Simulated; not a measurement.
wurtzite ZnO, (0001) cell, strained to GaN +1.0% (held in plane at the lattice of GaN strained by +1 %): strain -0.89 and -0.89 % in plane, +0.81 % along the normal after relaxing.

```
CELL_PARAMETERS angstrom
      3.25032     0.00000     0.00000
     -1.62516     2.81486     0.00000
      0.00000     0.00000     5.33667
ATOMIC_POSITIONS crystal
  Zn 0.33333 0.66667 0.00055
  O  0.33333 0.66667 0.37545
  Zn 0.66667 0.33333 0.50055
  O  0.66667 0.33333 0.87545
```

Methods: PBE (plane waves to 420 eV, PAW); r2SCAN (plane waves to 500 eV, PAW); PBE with spin-orbit coupling (plane waves to 420 eV, PAW); HSE06 (plane waves to 420 eV, PAW); HSE06 with spin-orbit coupling (plane waves to 420 eV, PAW). Geometries and values that name no level are of the first. Values not marked SOC have no spin–orbit coupling; PBE gaps are too small against experiment. Its k-point mesh 12×12×6, Fermi–Dirac width 0.01 eV. HSE06 ran on meshes of its own (9×9×4, 6×6×3); its edges and gaps are taken over the mesh and over extra points off it, mostly where PBE has its edges.

All levels ran on one geometry.

```json
[
 {"level": "PBE", "mesh": "12×12×6", "gap (eV)": "0.73", "valence edge over the mean potential (eV)": "3.19", "conduction edge (eV)": "3.92"},
 {"level": "r2SCAN", "mesh": "12×12×6", "gap (eV)": "1.16", "valence edge over the mean potential (eV)": "2.81", "conduction edge (eV)": "3.98"},
 {"level": "HSE06", "mesh": "9×9×4", "gap (eV)": "___", "valence edge over the mean potential (eV)": "___", "conduction edge (eV)": "___"},
 {"level": "PBE+SOC", "mesh": "12×12×6", "gap (eV)": "0.72", "valence edge over the mean potential (eV)": "3.20", "conduction edge (eV)": "3.92"},
 {"level": "HSE06+SOC", "mesh": "6×6×3", "gap (eV)": "___", "valence edge over the mean potential (eV)": "___", "conduction edge (eV)": "___"}
]
```

What belongs in the gaps?


- HSE06, gap (eV): 2.42
- HSE06, valence edge over the mean potential (eV): 1.92
- HSE06, conduction edge (eV): 4.35
- HSE06+SOC, gap (eV): 2.42
- HSE06+SOC, valence edge over the mean potential (eV): 1.93
- HSE06+SOC, conduction edge (eV): 4.35
